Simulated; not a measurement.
zinc blende GaAs, (110) cell, strained to ZnS (held in plane at the lattice of ZnS): strain -5.25 and -5.26 % in plane, +3.44 % along the normal after relaxing.

```yaml
crystal:
  lattice:
    - [3.84930, 0.00000, 0.00000]
    - [0.00000, 5.44334, 0.00000]
    - [0.00000, 0.00000, 4.20274]
  atoms:
    - { symbol: Ga, position: [0.00000, 0.99269, 0.00000] }
    - { symbol: As, position: [0.50000, 0.25731, 0.00000] }
    - { symbol: Ga, position: [0.50000, 0.49269, 0.50000] }
    - { symbol: As, position: [0.00000, 0.75731, 0.50000] }
```

Values marked by level come from PBE (plane waves to 420 eV, PAW); PBE with spin-orbit coupling (plane waves to 420 eV, PAW); HSE06 (plane waves to 420 eV, PAW); HSE06 with spin-orbit coupling (plane waves to 420 eV, PAW). Geometries and values that name no level are of the first. Values not marked SOC have no spin–orbit coupling; PBE gaps are too small against experiment. Its k-point mesh 8×6×7, Fermi–Dirac width 0.01 eV. HSE06 ran on meshes of its own (5×4×5, 5×3×4); its edges and gaps are taken over the mesh and over extra points off it, mostly where PBE has its edges.

All levels ran on one geometry.

| level | mesh | gap (eV) | valence edge over the mean potential (eV) | conduction edge (eV) |
|---|---|---|---|---|
| PBE | 8×6×7 | 0.25 | 2.42 | 2.67 |
| HSE06 | 5×4×5 | (withheld) | (withheld) | (withheld) |
| PBE+SOC | 8×6×7 | 0.20 | 2.47 | 2.67 |
| HSE06+SOC | 5×3×4 | (withheld) | (withheld) | (withheld) |

What belongs in the gaps?


- HSE06, gap (eV): 0.88
- HSE06, valence edge over the mean potential (eV): 2.02
- HSE06, conduction edge (eV): 2.91
- HSE06+SOC, gap (eV): 0.83
- HSE06+SOC, valence edge over the mean potential (eV): 2.09
- HSE06+SOC, conduction edge (eV): 2.91
